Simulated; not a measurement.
# Defect calculation: V_Co+V_Si in CoSi (P2_13)

Calculation: PBE, PAW (plane waves to 420 eV). Details: 64-site cell; 4×4×4 shifted k-points; start: the Co site; Si 2.43 Å away; no Hubbard U; not converged in cell size; the relaxation kept the symmetry of the starting site; relaxed from one start, so a lower configuration may exist; flagged in the runs: a host that isn't quite at rest in this cell.

Neighbours after relaxation, in Å: of the emptied site: Si 2.20, Si 2.22, Si 2.26, Si 2.27, Si 2.35, Si 2.39; of the emptied site: Co 2.37, Co 2.38, Co 2.38, Co 2.42, Co 2.46, Co 2.47.

Formation energies E_f are those of the neutral cell. Chemical conditions: Co-rich (Δμ(Co) = -0.12 eV, Δμ(Si) = -1.09 eV, bounded by Co2Si (Pnma); only phases computed here count, gases as isolated molecules at 0 K); Si-rich (Δμ(Co) = -1.02 eV, Δμ(Si) = -0.19 eV, bounded by fluorite-type CoSi2; only phases computed here count, gases as isolated molecules at 0 K). Reference phases: Co: hcp Co, ferromagnetic, Si: silicon.

| charge | moment (μB) | point group | largest move off a lattice site (Å) | E_f, Co-rich (eV) | E_f, Si-rich (eV) |
|---|---|---|---|---|---|
| 0 | not spin-polarised | C1 | 0.15 | 2.60 | 2.60 |

Point groups are those of the whole cell at tolerances of 0.03 and 0.1 Å ("near" where only the looser one holds); none is given for unsettled states.

Flagged in the runs: a host that isn't quite at rest in this cell.

All states together cost very roughly 2.0 core-hours.
